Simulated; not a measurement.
Structures of equal composition on the (000-1) surface of wurtzite AlN (N plane on top): 2x2 N adatom at H3; 2x2 N adatom at T4. The slabs share one bottom face, and each structure is named by its start. These are constructed structures in small cells; real faces may alloy, dewet or reconstruct in larger ones, and not all known structures of the face are among them. Slabs of about 13 Å with all that they carry, Fermi-Dirac smearing of 0.025 eV. Bottom of the slabs: H caps. Relaxed from the named starts with such symmetry as they have, on meshes of like density; energies extrapolated to zero smearing; no spin-orbit coupling, no U. Spin-polarised runs, if any, are marked in brackets, and their order is one that fits the cell; the others ran without spin. Where a second, spin-polarised start was run, the lower counts.

Host crystal: wurtzite AlN, with a band gap (PBE, scalar-relativistic without spin-orbit coupling).

Computed with r2SCAN, at the PBE geometry (plane waves to 500 eV, PAW).

Question: Order them by energy per 1x1 cell (lowest first) at the level r2SCAN, at the PBE geometry.

Answer: 2x2 N adatom at T4 (0.000 eV, gap 0.74 eV on the mesh), 2x2 N adatom at H3 (0.750 eV, a narrow gap of 0.19 eV by band count)
